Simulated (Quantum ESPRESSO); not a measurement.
A self-consistent single point of Ba₃Si₂Al₂ (Immm, 7 atoms in the cell) with Quantum ESPRESSO.

Method: PBEsol, PseudoDojo fully relativistic norm-conserving (PBESOL) pseudopotentials (plane waves; Quantum ESPRESSO 7.5), run without spin–orbit coupling.

```
CELL_PARAMETERS angstrom
     -2.10200     2.54050     9.78500
      2.10200    -2.54050     9.78500
      2.10200     2.54050    -9.78500
ATOMIC_POSITIONS crystal
  Ba 0.00000 0.50000 0.50000
  Si 0.63350 0.63350 0.00000
  Si 0.36650 0.36650 0.00000
  Al 0.56430 0.06430 0.50000
  Al 0.43570 0.93570 0.50000
  Ba 0.81500 0.81500 0.00000
  Ba 0.18500 0.18500 0.00000
```

Reference input (self-consistent single point, DFT, PBEsol, plane waves, GBRV 1.5 ultrasoft (PBESOL) pseudopotentials): ecutwfc = 40 Ry; ecutrho = 200 Ry; occupations = smearing; smearing = fd; degauss = 0.0073499 Ry; potentials = {Ba: ba_pbesol_v1.uspp.F.UPF, Si: si_pbesol_v1.uspp.F.UPF, Al: al_pbesol_v1.uspp.F.UPF}; K_POINTS = automatic 5 5 5 0 0 0; conv_thr = 1e-09 Ry. This run's input differs from it in these lines:

```diff
@@ -12,4 +12,3 @@
  ntyp = 3
- ecutwfc = 40
- ecutrho = 200
+ ecutwfc = 60
  occupations = 'smearing'
@@ -22,5 +21,5 @@
 ATOMIC_SPECIES
-Ba   137.3270  ba_pbesol_v1.uspp.F.UPF
-Si    28.0850  si_pbesol_v1.uspp.F.UPF
-Al    26.9815  al_pbesol_v1.uspp.F.UPF
+Ba   137.3270  Ba.upf
+Si    28.0850  Si.upf
+Al    26.9815  Al.upf
 ATOMIC_POSITIONS {crystal}
```

Output, abridged:

```
     Self-consistent Calculation

     iteration #  1     ecut=    60.00 Ry     beta= 0.70

     Threshold (ethr) on eigenvalues was too large:
     Diagonalizing with lowered threshold

     total energy              =    -194.32095631 Ry
     estimated scf accuracy    <       0.32660450 Ry

     iteration #  2     ecut=    60.00 Ry     beta= 0.70

     total energy              =    -193.86242499 Ry
     estimated scf accuracy    <       4.79333726 Ry

     iteration #  3     ecut=    60.00 Ry     beta= 0.70

     total energy              =    -194.44242075 Ry
     estimated scf accuracy    <       0.53079045 Ry

   [... 8 blocks of this kind left out ...]

     iteration # 12     ecut=    60.00 Ry     beta= 0.70

     total energy              =    -194.48989860 Ry
     estimated scf accuracy    <          3.8E-09 Ry

     iteration # 13     ecut=    60.00 Ry     beta= 0.70
     End of self-consistent calculation

     the Fermi energy is     7.6574 ev

!    total energy              =    -194.48989860 Ry
     estimated scf accuracy    <          1.3E-10 Ry
     smearing contrib. (-TS)   =      -0.00904583 Ry
     internal energy E=F+TS    =    -194.48085278 Ry

     convergence has been achieved in  13 iterations

     Forces acting on atoms (cartesian axes, Ry/au):

     atom    1 type  1   force =     0.00000000    0.00000000    0.00000000
     atom    2 type  2   force =     0.00000000    0.00000000    0.00232384
     atom    3 type  2   force =     0.00000000    0.00000000   -0.00232384
     atom    4 type  3   force =     0.00000000   -0.00000000    0.01598302
     atom    5 type  3   force =     0.00000000    0.00000000   -0.01598302
   [... lines left out ...]

     Total force =     0.022972     Total SCF correction =     0.000027

          total   stress  (Ry/bohr**3)                   (kbar)     P=        6.17
   0.00008598   0.00000000  -0.00000000           12.65        0.00       -0.00
   0.00000000  -0.00004320   0.00000000            0.00       -6.35        0.00
   0.00000000  -0.00000000   0.00008310            0.00       -0.00       12.22

   JOB DONE.
```

The run converged in 13 iterations. Against the reference run the pressure moves little (0.66 to 0.62 GPa) and the largest force goes from 0.394 to 0.411 eV/Å.

The starting cell comes from a database of published, mostly measured structures (it also holds non-ambient and calculated ones), without a prior relaxation at this level.

Cost on one core of a shared machine: roughly 20 min.
